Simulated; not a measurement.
## Mg3Sb2: response to strain

Consider Mg3Sb2 (space group P-3m1, No. 164; a = 4.551 Å, c = 7.181 Å). Axes: x lies along a and z along c of the hexagonal cell.

Strains are applied to the cell and any free atomic positions relax; under biaxial strain the out-of-plane vector relaxes too.

The values are results of PBEsol/PAW, no spin-orbit coupling, not measurements.

Before the change:

| Quantity | Result |
|---|---|
| Band gap | 0.15 eV |

**Question.** The aim is a band gap between 0.26 eV and 0.32 eV. Which of these changes reaches it?
(A) uniaxial strain ε_zz = +2.99 %
(B) biaxial strain +1.57 %, plane normal [001], relaxed out of plane
(C) isotropic strain −1.03 %
(D) biaxial strain −0.55 %, plane normal [001], relaxed out of plane

**Answer.** A, uniaxial strain ε_zz = +2.99 %. It gives 0.29 eV; biaxial strain +1.57 %, plane normal [001], relaxed out of plane gives zero; isotropic strain −1.03 % gives 0.16 eV; biaxial strain −0.55 %, plane normal [001], relaxed out of plane gives 0.21 eV. Changes not listed may reach it too

With Sb present, leaving out spin-orbit coupling can change the band edges. Whether these cells are dynamically stable was not tested. All final runs are without spin polarisation. A zero or small gap of Mg3Sb2 can be the functional's error rather than a property of the material.
